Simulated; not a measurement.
AlB2-type AlB2: PBE at its full settings (plane-wave cutoff 520 eV, 24×24×18 k mesh (along the axes of the cell as run), Fermi–Dirac smearing 0.05 eV, scalar-relativistic PAW data made under PBE) and at cheaper ones, in a cell of 3 atoms with Γ-centred meshes.

```json
[
 {"level and setting": "PBE", "lattice constant a (Å)": "3.007", "c axis length (Å)": "3.290", "bulk modulus B0 (GPa)": "178"},
 {"level and setting": "PBE (200 eV cutoff)", "lattice constant a (Å)": "3.029", "c axis length (Å)": "3.297", "bulk modulus B0 (GPa)": "167"},
 {"level and setting": "PBE (250 eV cutoff)", "lattice constant a (Å)": "3.013", "c axis length (Å)": "3.303", "bulk modulus B0 (GPa)": "172"},
 {"level and setting": "PBE (300 eV cutoff)", "lattice constant a (Å)": "3.009", "c axis length (Å)": "3.304", "bulk modulus B0 (GPa)": "176"},
 {"level and setting": "PBE (Γ point alone)", "lattice constant a (Å)": "2.770", "c axis length (Å)": "5.438", "bulk modulus B0 (GPa)": "121"},
 {"level and setting": "PBE (2×2×2 k mesh)", "lattice constant a (Å)": "2.982", "c axis length (Å)": "3.448", "bulk modulus B0 (GPa)": "180"},
 {"level and setting": "PBE (4×4×4 k mesh)", "lattice constant a (Å)": "3.006", "c axis length (Å)": "3.292", "bulk modulus B0 (GPa)": "195"},
 {"level and setting": "PBE (6×6×6 k mesh)", "lattice constant a (Å)": "3.000", "c axis length (Å)": "3.325", "bulk modulus B0 (GPa)": "181"},
 {"level and setting": "PBE (Fermi-Dirac smearing of 0.3 eV)", "lattice constant a (Å)": "3.008", "c axis length (Å)": "3.296", "bulk modulus B0 (GPa)": "176"}
]
```

Largest shifts from the full settings: lattice constant a -7.88 % (PBE (Γ point alone)), against a difference of +0.03 % of the full result from the reference 3.006 Å (measured, 300 K, not corrected to a static lattice, Al-deficient sample, Al0.89B2; as tabulated in Loa et al. (2002), arXiv:cond-mat/0206051); lattice parameter c +65 % (PBE (Γ point alone)), against a difference of +1.08 % of the full result from the reference 3.255 Å (measured, 300 K, no zero-point or thermal correction, Al-deficient sample, Al0.89B2; as tabulated in Loa et al. (2002), arXiv:cond-mat/0206051); bulk modulus -32 % (PBE (Γ point alone)), against a difference of +4.7 % of the full result from the reference 170 ± 1 GPa (measured, 300 K, not corrected to a static lattice, Al-deficient sample, Al0.89B2; as tabulated in Loa et al. (2002), arXiv:cond-mat/0206051).

The full settings aren't shown to be converged themselves.

The program's density-functional and Hartree–Fock values are scalar-relativistic unless marked +SOC, with PAW data made under PBE.

Run with cheap settings on purpose, which may leave them unconverged: PBE (200 eV cutoff), PBE (250 eV cutoff), PBE (2×2×2 k mesh), PBE (300 eV cutoff), PBE (4×4×4 k mesh), PBE (6×6×6 k mesh), PBE (Fermi-Dirac smearing of 0.3 eV), PBE (Γ point alone).

The program is a code for electronic structure.
